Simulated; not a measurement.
Perfect supercell of diamond. Method: PBE, PAW (plane waves to 420 eV).

The input as run:

Input:
```yaml
crystal:
  lattice:
    - [3.5715498, 0.0, 0.0]
    - [0.0, 3.5715498, 0.0]
    - [0.0, 0.0, 3.5715498]
  atoms:
    - { symbol: C, position: [0.0, 0.0, 0.0] }
    - { symbol: C, position: [0.0, 0.5, 0.5] }
    - { symbol: C, position: [0.25, 0.25, 0.25] }
    - { symbol: C, position: [0.25, 0.75, 0.75] }
    - { symbol: C, position: [0.5, 0.0, 0.5] }
    - { symbol: C, position: [0.5, 0.5, 0.0] }
    - { symbol: C, position: [0.75, 0.25, 0.75] }
    - { symbol: C, position: [0.75, 0.75, 0.25] }
  supercell: [3, 3, 3]
basis:
  ecutwfc: 420
  ecutrho_ratio: 4
  xc_grid: 2
kpoints:
  mp_grid: { grid: [2, 2, 2], shift: [0.5, 0.5, 0.5] }
hamiltonian:
  xc: pbe
  dispersion: none
  pseudopotentials: { kind: paw }
scf:
  n_extra_bands: 34
  occupations: { method: fermi_dirac, width: 0.01 }
checkpoint:
  read: host.run
  write: host.mesh.run
  write_every: 1000
  write_wavefunctions: false
output:
  forces: true
  eigenvalues: true
  eigenstates:
    kpoints:
      - [0.0, 0.0, 0.0]
    e_range: [-5.1, 5.1]
    localisation: true
```

Log, shortened and rounded:

```
WARN dft: RAYON_NUM_THREADS=8 ignored (pool sized by the plan → 8); use --threads N
Pseudopotentials: kind: paw
Pseudopotential: C, paw, valence charge 4
Functional definition: PBE
Crystal: 216 atoms, lattice volume = 1230.082 Å³
Basis set: ecut = 420 eV, 23871 PW (Γ), exchange–correlation on 144×144×144 points (8 copies of the dense FFT grid, shifted against one another)
Bands: 466, of which v1, the nominal top of the filled ones, is band 432 counted from 1 (431 counted from 0)
Symmetry: 5184 space group operations
Space group: Fd-3m (ITA 227), of the structure as read, at distance tolerance 1.1e-4 Å
k-points: 1 of 8
Initial density: read from a saved state, or passed on in memory by an earlier SCF of this step, an earlier step, the calling program or the single point that …
Stability of the state it starts from, as read at its close in the unpolarized treatment …
Initial wavefunctions: pseudopotential atomic-orbital guess
Eigensolver: davidson
Functional: x = pbe(κ = 0.804, μ = 0.219515), c = pbe(β = 0.066725)
iter 1 solved again at ethr=5.56e-7 eV; its pass at ethr=3.10e-3 eV (dr2=4.80e-3 eV) is discarded
SCF iter   1: F=—  HF=-54174.500555 eV  |F-HF|=—  |Δ(HF+E_count)|=         —  Δρ=5.13e-4  dr2=2.27e-3  ethr=5.56e-7  ⟨swp⟩=5.0  Hψ=3555  notcnv=0
all-band conjugate gradients solve this SCF's bands
preconditioner: auto → Resta (q_TF=auto, 2.572 Å⁻¹)
SCF iter   2: F=—  HF=-54174.499798 eV  |F-HF|=—  |Δ(HF+E_count)|=   7.57e-4  Δρ=2.82e-4  dr2=7.21e-4  ethr=2.62e-7  ⟨swp⟩=1.0  Hψ=466  notcnv=0
SCF iter   3: F=—  HF=-54174.499601 eV  |F-HF|=—  |Δ(HF+E_count)|=   1.97e-4  Δρ=2.85e-5  dr2=4.86e-6  ethr=8.34e-8  ⟨swp⟩=3.0  Hψ=1082  notcnv=0
SCF iter   4: F=—  HF=-54174.508203 eV  |F-HF|=—  |Δ(HF+E_count)|=   8.60e-3  Δρ=4.40e-6  dr2=9.70e-8  ethr=1.16e-11  ⟨swp⟩=5.0  Hψ=2283  notcnv=0
SCF iter   5: F=-54174.508203 eV  HF=-54174.508203 eV  |F-HF|=9.30e-9  |Δ(HF+E_count)|=   5.66e-8  Δρ=8.64e-7  dr2=2.20e-9  ethr=1.12e-11  ⟨swp⟩=1.0  Hψ=1419  notcnv=0
SCF 1 converged in 5 iterations: F = -54174.508203 eV  dr2 = 2.20e-9
NSCF: frozen V_eff on 1 k-points
SCF converged after 5 iterations
Stability not checked: this state was not tested for a lower state beside it, because too few of the mixer's solves of this state at the end of the SCF gave a …
Free energy (F): -54174.508203 eV
Harris-Foulkes:  -54174.508203 eV  (|F-HF|=9.30e-9)
Internal energy: -54174.508203 eV  (E = F + TS)
E sigma→0 (E₀):  -54174.508203 eV
Fermi energy:    15.381650 eV
--- Per-component energies (eV) ---
  E_band       = 3706.824078
  E_kinetic    = 19899.752899
  E_local      = -13251.031399  (includes V_loc(G=0)·N_el)
  E_nonlocal   = 5752.942449
  E_hartree    = 2897.088383
  E_xc         = -10514.769223
  E_vxc        = -13053.088082  (∫ρ·V_xc dr)
  E_paw        = -21429.274696  (= ΣΔE_a)
  E_vpaw       = -1435.930403  (= ΣTr[D̂ρ^β])
  E_aug_tail   = 0.001952  (compensation charges beyond the density's cutoff)
  E_ewald      = -37529.218567
  E_smearing   = -0.000000  (= −TS)
  E_closure    = 0.000000  (closes the sum)
  Σ components = -54174.508203   (vs F -54174.508203, Δ=0.00e0)
  [band-id]    e_kinetic+e_local+e_nonlocal+2·e_hartree+e_vxc+e_vpaw+e_augmentation_tail = 3706.824180   (vs E_band 3706.824078, Δ=1.02e-4)
--- Forces (eV/Å), atoms counted from 1 ---
  atom   1  C      0.00000000     0.00000000    -0.00000000
  atom   2  C      0.00000000     0.00000000    -0.00000000
  atom   3  C      0.00000000     0.00000000    -0.00000000
  atom   4  C      0.00000000     0.00000000    -0.00000000
  atom   5  C      0.00000000    -0.00000000     0.00000000
  atom   6  C      0.00000000    -0.00000000    -0.00000000
  atom   7  C      0.00000000     0.00000000    -0.00000000
  atom   8  C      0.00000000     0.00000000     0.00000000
  atom   9  C      0.00000000     0.00000000    -0.00000000
  atom  10  C      0.00000000    -0.00000000    -0.00000000
  atom  11  C      0.00000000     0.00000000    -0.00000000
  atom  12  C      0.00000000     0.00000000    -0.00000000
  atom  13  C      0.00000000    -0.00000000    -0.00000000
  atom  14  C      0.00000000     0.00000000     0.00000000
  atom  15  C      0.00000000     0.00000000    -0.00000000
  atom  16  C      0.00000000     0.00000000     0.00000000
  atom  17  C      0.00000000     0.00000000    -0.00000000
  atom  18  C     -0.00000000    -0.00000000    -0.00000000
  atom  19  C      0.00000000    -0.00000000    -0.00000000
  atom  20  C      0.00000000     0.00000000    -0.00000000
  atom  21  C      0.00000000     0.00000000    -0.00000000
  atom  22  C      0.00000000     0.00000000    -0.00000000
  atom  23  C      0.00000000    -0.00000000    -0.00000000
  atom  24  C      0.00000000     0.00000000    -0.00000000
  atom  25  C      0.00000000    -0.00000000     0.00000000
  atom  26  C     -0.00000000    -0.00000000    -0.00000000
  atom  27  C      0.00000000     0.00000000    -0.00000000
  atom  28  C      0.00000000    -0.00000000     0.00000000
  atom  29  C      0.00000000    -0.00000000     0.00000000
  atom  30  C      0.00000000    -0.00000000    -0.00000000
  atom  31  C      0.00000000    -0.00000000     0.00000000
  atom  32  C      0.00000000    -0.00000000     0.00000000
  atom  33  C     -0.00000000    -0.00000000    -0.00000000
  atom  34  C     -0.00000000    -0.00000000    -0.00000000
  atom  35  C      0.00000000    -0.00000000    -0.00000000
  atom  36  C      0.00000000    -0.00000000     0.00000000
  atom  37  C      0.00000000     0.00000000     0.00000000
  atom  38  C      0.00000000    -0.00000000    -0.00000000
  atom  39  C      0.00000000     0.00000000     0.00000000
  atom  40  C      0.00000000     0.00000000     0.00000000
  atom  41  C     -0.00000000    -0.00000000    -0.00000000
  atom  42  C     -0.00000000    -0.00000000    -0.00000000
  atom  43  C      0.00000000    -0.00000000    -0.00000000
  atom  44  C      0.00000000    -0.00000000     0.00000000
  atom  45  C      0.00000000     0.00000000     0.00000000
  atom  46  C      0.00000000    -0.00000000     0.00000000
  atom  47  C      0.00000000    -0.00000000     0.00000000
  atom  48  C      0.00000000     0.00000000     0.00000000
  atom  49  C     -0.00000000     0.00000000    -0.00000000
  atom  50  C      0.00000000    -0.00000000     0.00000000
  atom  51  C      0.00000000    -0.00000000    -0.00000000
  atom  52  C      0.00000000     0.00000000     0.00000000
  atom  53  C      0.00000000    -0.00000000    -0.00000000
  atom  54  C      0.00000000    -0.00000000     0.00000000
  atom  55  C      0.00000000    -0.00000000     0.00000000
  atom  56  C      0.00000000    -0.00000000     0.00000000
  atom  57  C      0.00000000     0.00000000    -0.00000000
  atom  58  C      0.00000000     0.00000000     0.00000000
  atom  59  C      0.00000000    -0.00000000    -0.00000000
  atom  60  C      0.00000000     0.00000000    -0.00000000
  atom  61  C      0.00000000    -0.00000000    -0.00000000
  atom  62  C      0.00000000    -0.00000000     0.00000000
  atom  63  C      0.00000000    -0.00000000    -0.00000000
  atom  64  C      0.00000000    -0.00000000     0.00000000
  atom  65  C      0.00000000     0.00000000     0.00000000
  atom  66  C      0.00000000    -0.00000000    -0.00000000
  atom  67  C      0.00000000    -0.00000000     0.00000000
  atom  68  C      0.00000000     0.00000000    -0.00000000
  atom  69  C      0.00000000    -0.00000000    -0.00000000
  atom  70  C      0.00000000    -0.00000000     0.00000000
  atom  71  C      0.00000000    -0.00000000     0.00000000
  atom  72  C      0.00000000    -0.00000000     0.00000000
  atom  73  C      0.00000000     0.00000000     0.00000000
  atom  74  C      0.00000000     0.00000000     0.00000000
  atom  75  C      0.00000000    -0.00000000    -0.00000000
  atom  76  C      0.00000000     0.00000000    -0.00000000
  atom  77  C     -0.00000000    -0.00000000    -0.00000000
  atom  78  C      0.00000000     0.00000000    -0.00000000
  atom  79  C     -0.00000000    -0.00000000     0.00000000
  atom  80  C      0.00000000     0.00000000     0.00000000
  atom  81  C      0.00000000     0.00000000     0.00000000
  atom  82  C      0.00000000    -0.00000000     0.00000000
  atom  83  C      0.00000000    -0.00000000     0.00000000
  atom  84  C      0.00000000     0.00000000     0.00000000
  atom  85  C      0.00000000    -0.00000000    -0.00000000
  atom  86  C      0.00000000     0.00000000     0.00000000
  atom  87  C     -0.00000000    -0.00000000     0.00000000
  atom  88  C     -0.00000000     0.00000000     0.00000000
  atom  89  C      0.00000000    -0.00000000     0.00000000
  atom  90  C      0.00000000     0.00000000     0.00000000
  atom  91  C      0.00000000    -0.00000000    -0.00000000
  atom  92  C      0.00000000     0.00000000     0.00000000
  atom  93  C     -0.00000000     0.00000000    -0.00000000
  atom  94  C      0.00000000     0.00000000     0.00000000
  atom  95  C     -0.00000000    -0.00000000     0.00000000
  atom  96  C     -0.00000000    -0.00000000     0.00000000
  atom  97  C      0.00000000     0.00000000    -0.00000000
  atom  98  C      0.00000000     0.00000000     0.00000000
  atom  99  C      0.00000000     0.00000000    -0.00000000
  atom 100  C     -0.00000000    -0.00000000     0.00000000
  atom 101  C      0.00000000     0.00000000    -0.00000000
  atom 102  C      0.00000000     0.00000000     0.00000000
  atom 103  C      0.00000000    -0.00000000     0.00000000
  atom 104  C     -0.00000000    -0.00000000     0.00000000
  atom 105  C      0.00000000     0.00000000    -0.00000000
  atom 106  C     -0.00000000     0.00000000     0.00000000
  atom 107  C      0.00000000     0.00000000    -0.00000000
  atom 108  C     -0.00000000    -0.00000000    -0.00000000
  atom 109  C      0.00000000     0.00000000    -0.00000000
  atom 110  C      0.00000000     0.00000000     0.00000000
  atom 111  C      0.00000000    -0.00000000    -0.00000000
  atom 112  C     -0.00000000    -0.00000000     0.00000000
  atom 113  C      0.00000000     0.00000000    -0.00000000
  atom 114  C     -0.00000000     0.00000000     0.00000000
  atom 115  C      0.00000000    -0.00000000    -0.00000000
  atom 116  C     -0.00000000    -0.00000000    -0.00000000
  atom 117  C      0.00000000     0.00000000     0.00000000
  atom 118  C      0.00000000    -0.00000000     0.00000000
  atom 119  C      0.00000000    -0.00000000    -0.00000000
  atom 120  C     -0.00000000    -0.00000000     0.00000000
  atom 121  C      0.00000000     0.00000000    -0.00000000
  atom 122  C      0.00000000    -0.00000000    -0.00000000
  atom 123  C      0.00000000    -0.00000000     0.00000000
  atom 124  C      0.00000000    -0.00000000     0.00000000
  atom 125  C     -0.00000000    -0.00000000     0.00000000
  atom 126  C      0.00000000    -0.00000000     0.00000000
  atom 127  C     -0.00000000    -0.00000000    -0.00000000
  atom 128  C      0.00000000    -0.00000000    -0.00000000
  atom 129  C      0.00000000    -0.00000000    -0.00000000
  atom 130  C      0.00000000     0.00000000    -0.00000000
  atom 131  C      0.00000000    -0.00000000     0.00000000
  atom 132  C      0.00000000    -0.00000000     0.00000000
  atom 133  C     -0.00000000    -0.00000000    -0.00000000
  atom 134  C      0.00000000     0.00000000     0.00000000
  atom 135  C     -0.00000000    -0.00000000    -0.00000000
  atom 136  C      0.00000000    -0.00000000    -0.00000000
  atom 137  C      0.00000000     0.00000000    -0.00000000
  atom 138  C      0.00000000    -0.00000000    -0.00000000
  atom 139  C      0.00000000    -0.00000000    -0.00000000
  atom 140  C      0.00000000    -0.00000000     0.00000000
  atom 141  C     -0.00000000    -0.00000000    -0.00000000
  atom 142  C      0.00000000    -0.00000000     0.00000000
  atom 143  C     -0.00000000    -0.00000000    -0.00000000
  atom 144  C      0.00000000    -0.00000000    -0.00000000
  atom 145  C     -0.00000000     0.00000000    -0.00000000
  atom 146  C     -0.00000000     0.00000000     0.00000000
  atom 147  C     -0.00000000     0.00000000     0.00000000
  atom 148  C     -0.00000000    -0.00000000     0.00000000
  atom 149  C     -0.00000000    -0.00000000     0.00000000
  atom 150  C     -0.00000000     0.00000000     0.00000000
  atom 151  C     -0.00000000     0.00000000     0.00000000
  atom 152  C      0.00000000     0.00000000    -0.00000000
  atom 153  C      0.00000000     0.00000000    -0.00000000
  atom 154  C     -0.00000000     0.00000000    -0.00000000
  atom 155  C     -0.00000000     0.00000000     0.00000000
  atom 156  C     -0.00000000    -0.00000000     0.00000000
  atom 157  C     -0.00000000    -0.00000000     0.00000000
  atom 158  C     -0.00000000    -0.00000000    -0.00000000
  atom 159  C      0.00000000     0.00000000    -0.00000000
  atom 160  C      0.00000000     0.00000000    -0.00000000
  atom 161  C     -0.00000000     0.00000000    -0.00000000
  atom 162  C     -0.00000000     0.00000000     0.00000000
  atom 163  C     -0.00000000     0.00000000    -0.00000000
  atom 164  C     -0.00000000    -0.00000000     0.00000000
  atom 165  C     -0.00000000    -0.00000000     0.00000000
  atom 166  C     -0.00000000     0.00000000    -0.00000000
  atom 167  C     -0.00000000     0.00000000    -0.00000000
  atom 168  C      0.00000000    -0.00000000    -0.00000000
  atom 169  C     -0.00000000    -0.00000000     0.00000000
  atom 170  C     -0.00000000    -0.00000000    -0.00000000
  atom 171  C     -0.00000000    -0.00000000    -0.00000000
  atom 172  C     -0.00000000    -0.00000000    -0.00000000
  atom 173  C     -0.00000000     0.00000000     0.00000000
  atom 174  C     -0.00000000     0.00000000     0.00000000
  atom 175  C      0.00000000     0.00000000     0.00000000
  atom 176  C     -0.00000000     0.00000000     0.00000000
  atom 177  C     -0.00000000    -0.00000000    -0.00000000
  atom 178  C     -0.00000000    -0.00000000    -0.00000000
  atom 179  C     -0.00000000     0.00000000    -0.00000000
  atom 180  C      0.00000000    -0.00000000    -0.00000000
  atom 181  C     -0.00000000     0.00000000    -0.00000000
  atom 182  C     -0.00000000     0.00000000     0.00000000
  atom 183  C      0.00000000     0.00000000     0.00000000
  atom 184  C      0.00000000     0.00000000    -0.00000000
  atom 185  C     -0.00000000    -0.00000000    -0.00000000
  atom 186  C      0.00000000    -0.00000000    -0.00000000
  atom 187  C     -0.00000000     0.00000000    -0.00000000
  atom 188  C      0.00000000    -0.00000000    -0.00000000
  atom 189  C     -0.00000000     0.00000000    -0.00000000
  atom 190  C     -0.00000000     0.00000000     0.00000000
  atom 191  C      0.00000000     0.00000000     0.00000000
  atom 192  C      0.00000000     0.00000000    -0.00000000
  atom 193  C     -0.00000000    -0.00000000     0.00000000
  atom 194  C     -0.00000000     0.00000000     0.00000000
  atom 195  C     -0.00000000    -0.00000000    -0.00000000
  atom 196  C     -0.00000000     0.00000000     0.00000000
  atom 197  C     -0.00000000    -0.00000000     0.00000000
  atom 198  C     -0.00000000    -0.00000000     0.00000000
  atom 199  C      0.00000000    -0.00000000     0.00000000
  atom 200  C      0.00000000    -0.00000000     0.00000000
  atom 201  C     -0.00000000    -0.00000000    -0.00000000
  atom 202  C     -0.00000000    -0.00000000     0.00000000
  atom 203  C     -0.00000000    -0.00000000    -0.00000000
  atom 204  C     -0.00000000     0.00000000    -0.00000000
  atom 205  C     -0.00000000     0.00000000     0.00000000
  atom 206  C     -0.00000000    -0.00000000     0.00000000
  atom 207  C      0.00000000    -0.00000000     0.00000000
  atom 208  C      0.00000000    -0.00000000     0.00000000
  atom 209  C     -0.00000000    -0.00000000     0.00000000
  atom 210  C     -0.00000000     0.00000000     0.00000000
  atom 211  C     -0.00000000    -0.00000000    -0.00000000
  atom 212  C     -0.00000000     0.00000000     0.00000000
  atom 213  C     -0.00000000     0.00000000     0.00000000
  atom 214  C      0.00000000    -0.00000000     0.00000000
  atom 215  C      0.00000000     0.00000000     0.00000000
  atom 216  C      0.00000000    -0.00000000     0.00000000
  max |Σ_I F_I| component: 1.49e-16 eV/Å
--- Band table (eV) ---
  k-point 0: bands = [bands 421 to 442 of 466] ["11.5358", "11.5358", "11.5358", "12.0199", "12.2984", "12.2984", "12.2984", "12.3592", "12.3592", "12.3592", "12.9214", "12.9214", "17.8459", "17.8459", "17.8459", "18.0080", "18.0080", "18.0080", "18.0144", "18.0144", "18.0144", "18.4252"]
```
